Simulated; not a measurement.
A structure of HfO2-1T on HfO2-1T (facing atoms over hollows or bridges) off equilibrium:

```xyz
6
Lattice="3.2421 0.0000 0.0000 -1.6211 2.8077 0.0000 0.0000 0.0000 25.9100" Properties=species:S:1:pos:R:3 pbc="T T T"
O      1.6210     0.9359     9.0000
Hf     0.0000     0.0000    10.2025
O      0.0000     1.8718    11.4050
O      1.6210     0.9359    14.5050
Hf     0.0000     1.8718    15.7075
O      0.0000     0.0000    16.9100
```

The numbers are results of PBE+D3(BJ) (plane waves to 420 eV, PAW), not measurements. Spin–orbit coupling is left out. Its k-point mesh 12×12×1, Fermi–Dirac width 0.01 eV. A dipole correction is on.

**Question.** What forces act on the atoms (eV/Å, in the order given)?

**Answer.** 
```
atom     Fx     Fy      Fz
----  -----  -----  ------
O1    0.000  0.000   3.408
Hf2   0.000  0.000   0.058
O3    0.000  0.000  -3.386
O4    0.000  0.000   3.391
Hf5   0.000  0.000  -0.063
O6    0.000  0.000  -3.408
```
